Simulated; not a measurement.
The starting structures come from a database of crystals and need not be the phases stable at ambient conditions.

 Where the default PAW files enter, the runs use the earlier of the program's two default sets.

## Evanescent states of TiZnO3 (R-3, not sure to be the ambient phase, 10 atoms a cell, 10.7 Å³ an atom, -8 GPa at this level) along the normal of (110)

Calculation: PBEsol (plane waves, PAW).

No gap correction and no spin-orbit coupling.

Energies count from the valence-band top; κ is the least over a 6×4 mesh across the current.

```json
[
 {"E (eV)": "0.07", "κ (1/Å)": "0.156", "where": "off Γ"},
 {"E (eV)": "0.23", "κ (1/Å)": "0.236", "where": "off Γ"},
 {"E (eV)": "0.38", "κ (1/Å)": "0.278", "where": "off Γ"},
 {"E (eV)": "0.53", "κ (1/Å)": "0.308", "where": "off Γ"},
 {"E (eV)": "0.68", "κ (1/Å)": "0.329", "where": "Γ"},
 {"E (eV)": "0.82", "κ (1/Å)": "?", "where": "Γ"},
 {"E (eV)": "0.97", "κ (1/Å)": "?", "where": "Γ"},
 {"E (eV)": "1.12", "κ (1/Å)": "?", "where": "Γ"},
 {"E (eV)": "1.27", "κ (1/Å)": "?", "where": "Γ"},
 {"E (eV)": "1.43", "κ (1/Å)": "?", "where": "Γ"},
 {"E (eV)": "1.57", "κ (1/Å)": "?", "where": "Γ"},
 {"E (eV)": "1.73", "κ (1/Å)": "?", "where": "Γ"},
 {"E (eV)": "1.88", "κ (1/Å)": "?", "where": "Γ"},
 {"E (eV)": "2.02", "κ (1/Å)": "?", "where": "Γ"},
 {"E (eV)": "2.17", "κ (1/Å)": "?", "where": "off Γ"},
 {"E (eV)": "2.33", "κ (1/Å)": "0.365", "where": "off Γ"},
 {"E (eV)": "2.48", "κ (1/Å)": "0.345", "where": "off Γ"},
 {"E (eV)": "2.62", "κ (1/Å)": "0.318", "where": "off Γ"},
 {"E (eV)": "2.77", "κ (1/Å)": "0.274", "where": "off Γ"},
 {"E (eV)": "2.92", "κ (1/Å)": "0.192", "where": "off Γ"}
]
```

Task: What belongs in the gaps?

Result: 
- 0.82, κ (1/Å): 0.344
- 0.97, κ (1/Å): 0.356
- 1.12, κ (1/Å): 0.366
- 1.27, κ (1/Å): 0.375
- 1.43, κ (1/Å): 0.382
- 1.57, κ (1/Å): 0.387
- 1.73, κ (1/Å): 0.391
- 1.88, κ (1/Å): 0.394
- 2.02, κ (1/Å): 0.392
- 2.17, κ (1/Å): 0.381
